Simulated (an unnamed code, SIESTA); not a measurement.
# One structure in several programs: SrGe2Rh2 (I4/mmm, 5 atoms in the cell)

Self-consistent single point.

```xyz
5
Lattice="-2.0992 2.0992 5.4202 2.0992 -2.0992 5.4202 2.0992 2.0992 -5.4202" Properties=species:S:1:pos:R:3 pbc="T T T"
Sr     0.0000     0.0000     0.0000
Ge     0.0000     0.0000     6.8692
Ge     0.0000     0.0000     3.9712
Rh     2.0992     0.0000     2.7101
Rh     0.0000     2.0992     2.7101
```

Shared settings, as the unnamed code writes them: kpoints.mp_grid.grid = 7 7 7; magnetization.spin_orbit = true; scf.occupations.method = gaussian; scf.occupations.width = 0.05 eV. Potentials and cutoffs stand in the table.

```json
[
 {"code": "unnamed code", "model": "PBEsol with spin-orbit coupling, PAW files made with PBE", "pressure (GPa)": "-2.47", "largest force (eV/Å)": "0.067", "cutoff": "default"},
 {"code": "SIESTA", "model": "GGA PBEsol with spin-orbit coupling, numerical atomic orbitals DZP, PseudoDojo PBEsol fully relativistic norm-conserving potentials (rewritten from UPF to PSML)", "pressure (GPa)": "–", "largest force (eV/Å)": "0.313", "cutoff": "grid 350 Ry"}
]
```

A dash marks a value that a program does not give, or that is left out as unsure.

The spread over the programs that give each value: largest force within 0.246 eV/Å.

SIESTA uses small atom-centred bases, whose incompleteness enters pressures, forces and empty levels differently from a plane-wave cutoff.

The starting cell comes from a database of computed structures (which also holds hypothetical and non-ambient phases and stackings), without a prior relaxation at this level.

Left out of this page: FLEUR (not drawn, or without a comparable value).

Keys are those of the unnamed code.
